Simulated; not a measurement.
System: Zn vacancy in ZnAu (Pm-3m) (neutral cell). The step: one Au neighbour of the other sublattice jumps into the vacancy and becomes an antisite; the atom moves 2.28 Å along (-0.43, 0.43, -0.39) of the unit cell; from a vacant Zn site with 8 nearest neighbours to a vacant Au site with 8 nearest neighbours, Au on the Zn site 2.76 Å away; the moving atom starts with neighbours Au at 3.10, 2 Au at 3.12, Au at 3.21, Au at 3.22, Au at 3.28; 2 Zn at 2.72, Zn at 2.74, 2 Zn at 2.76, Zn at 2.78, Zn at 2.79 Å and ends with 2 Au at 2.83, Au at 2.87, 2 Au at 2.94, Au at 2.99, Au at 3.08; Zn at 2.72, 2 Zn at 2.80, 2 Zn at 3.32 Å. DFT values are from the program (plane-wave PAW, 420 eV unless said) in a cell of 36 host sites, spin-restricted, static, with no finite-size correction. Forms of the defect that were not tried may lie lower. For the PBE band: the saddle point's order was not checked, and it lies on a symmetry element of the cell, where a band can be held.

| Level | Forward barrier (eV) | Cost of the band or of the saddle's single point |
|---|---|---|
| CHGNet universal potential (has no charge state), its own band | 0.28 | - |
| PBE, a 2×2×3 k-point mesh shifted by half a step, band relaxed | 0.24 | very roughly 80 core-minutes |
| PBE, a 3×3×5 k-point mesh shifted by half a step, same geometries | 0.17 | around 12 core-minutes (rough) |
| r2SCAN at 500 eV, a 2×2×3 k-point mesh shifted by half a step, same geometries | (withheld) | roughly 8 core-minutes |

Complete the blanks.


- r2SCAN at 500 eV, a 2×2×3 k-point mesh shifted by half a step, same geometries, Forward barrier (eV): 0.18

The program is a first-principles code.
